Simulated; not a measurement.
Consider a 16-atom cell of (Mg,Cd)Te started in the zinc blende structure, site fractions Mg 0.125, Cd 0.875, short-range order -0.14 among the nearest mixed sites of the first mixed sublattice (0 is random, a negative value favours unlike neighbours), space group F-43m at the end, an ordered arrangement that its symmetry holds. Its start:

```yaml
crystal:
  lattice:
    - [0.00000, 6.60785, 6.60785]
    - [6.60785, 0.00000, 6.60785]
    - [6.60785, 6.60785, 0.00000]
  atoms:
    - { symbol: Cd, position: [0.00000, 0.00000, 0.00000] }
    - { symbol: Cd, position: [0.99987, 0.99987, 0.50013] }
    - { symbol: Cd, position: [0.99987, 0.50013, 0.99987] }
    - { symbol: Cd, position: [0.99987, 0.50013, 0.50013] }
    - { symbol: Cd, position: [0.50013, 0.99987, 0.99987] }
    - { symbol: Cd, position: [0.50013, 0.99987, 0.50013] }
    - { symbol: Cd, position: [0.50013, 0.50013, 0.99987] }
    - { symbol: Mg, position: [0.50000, 0.50000, 0.50000] }
    - { symbol: Te, position: [0.12499, 0.12499, 0.12499] }
    - { symbol: Te, position: [0.12499, 0.12499, 0.62502] }
    - { symbol: Te, position: [0.12499, 0.62502, 0.12499] }
    - { symbol: Te, position: [0.12968, 0.62344, 0.62344] }
    - { symbol: Te, position: [0.62502, 0.12499, 0.12499] }
    - { symbol: Te, position: [0.62344, 0.12968, 0.62344] }
    - { symbol: Te, position: [0.62344, 0.62344, 0.12968] }
    - { symbol: Te, position: [0.62344, 0.62344, 0.62344] }
```

The mixing enthalpy is taken against the end members in the zinc blende type (which need not be the stable form of MgTe), relaxed in the same cell and mesh.

Calculation: PBE (plane waves to 420 eV, PAW). Scalar-relativistic, without spin–orbit coupling; with elements this heavy it can move edges by tenths of an eV. Its k-point mesh 4×4×4, Fermi–Dirac width 0.01 eV.

```tsv
end member	weight	volume per atom (Å³)	PBE gap (eV)
MgTe	0.125	34.49	2.33
CdTe	0.875	36.26	0.58
```

**Question.** Predict the alloy's volume, bond lengths, mixing enthalpy and gap.

**Answer.** The volume per atom is 36.01 Å³ and the Cd–Te bonds (within 1.22 times the sum of covalent radii) comes out as 2.865 Å on average, from 2.861 to 2.866 (28). The Mg–Te bonds (within 1.22 times the sum of covalent radii) comes out as 2.828 Å on average, from 2.828 to 2.828 (4) and the mixing enthalpy per site of the mixed sublattice is 3 meV. The departure of the mean lattice parameter from Vegard's line is under 0.15 %, inside the noise of the relaxations and the PBE gap over the mesh and listed points off it is 0.77 eV.
